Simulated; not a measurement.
Input:

End structure of H on the unreconstructed (0001) surface of MoP (top plane P), one in a 2x2 cell, started at the site 'over Mo at depth 1.6 Å':

```yaml
crystal:
  lattice:
    - [6.48454, 0.00000, 0.00000]
    - [-3.24227, 5.61578, 0.00000]
    - [0.00000, 0.00000, 29.00000]
  atoms:
    - { symbol: P, position: [0.33333, 0.16667, 0.33506] }
    - { symbol: P, position: [0.33333, 0.66667, 0.33506] }
    - { symbol: P, position: [0.83333, 0.16667, 0.33506] }
    - { symbol: P, position: [0.83333, 0.66667, 0.33506] }
    - { symbol: Mo, position: [0.00000, 0.00000, 0.38923] }
    - { symbol: Mo, position: [0.00000, 0.50000, 0.38923] }
    - { symbol: Mo, position: [0.50000, 0.00000, 0.38923] }
    - { symbol: Mo, position: [0.50000, 0.50000, 0.38923] }
    - { symbol: P, position: [0.33333, 0.16667, 0.44547] }
    - { symbol: P, position: [0.33333, 0.66667, 0.44547] }
    - { symbol: P, position: [0.83333, 0.16667, 0.44547] }
    - { symbol: P, position: [0.83333, 0.66667, 0.44547] }
    - { symbol: Mo, position: [0.99996, 0.99998, 0.49999] }
    - { symbol: Mo, position: [0.00000, 0.50000, 0.49994] }
    - { symbol: Mo, position: [0.50002, 0.99998, 0.49999] }
    - { symbol: Mo, position: [0.50002, 0.50004, 0.49999] }
    - { symbol: P, position: [0.33333, 0.16667, 0.55465] }
    - { symbol: P, position: [0.33226, 0.66613, 0.55467] }
    - { symbol: P, position: [0.83387, 0.16774, 0.55467] }
    - { symbol: P, position: [0.83387, 0.66613, 0.55467] }
    - { symbol: Mo, position: [0.99987, 0.99993, 0.61026] }
    - { symbol: Mo, position: [0.00000, 0.50000, 0.61133] }
    - { symbol: Mo, position: [0.50007, 0.99993, 0.61026] }
    - { symbol: Mo, position: [0.50007, 0.50013, 0.61026] }
    - { symbol: P, position: [0.33333, 0.16667, 0.66483] }
    - { symbol: P, position: [0.35024, 0.67512, 0.66716] }
    - { symbol: P, position: [0.82488, 0.14976, 0.66716] }
    - { symbol: P, position: [0.82488, 0.67512, 0.66716] }
    - { symbol: H, position: [0.00000, 0.50000, 0.67327] }
```

Slab: 29 atoms, 9.6 Å thick at the start under the adsorbate (thin: gaps and levels are the slab's own); k 5x5x1, smearing 0.1 eV, dipole-corrected; 12 atoms held, the rest relaxed; start symmetry kept, larger cells not searched; no spin, no spin-orbit, no U, no dispersion correction.

A negative energy means that adsorption releases energy.

Problem. What adsorption energy against ½ H2(g) does PBE run with an electronic-structure code give?

Solution. 0.12 eV

Problem. Give the work function of the top face at the level PBE.

Solution. 5.79 eV

Problem. What is the computed change of the work function (PBE)?

Solution. 0.24 eV
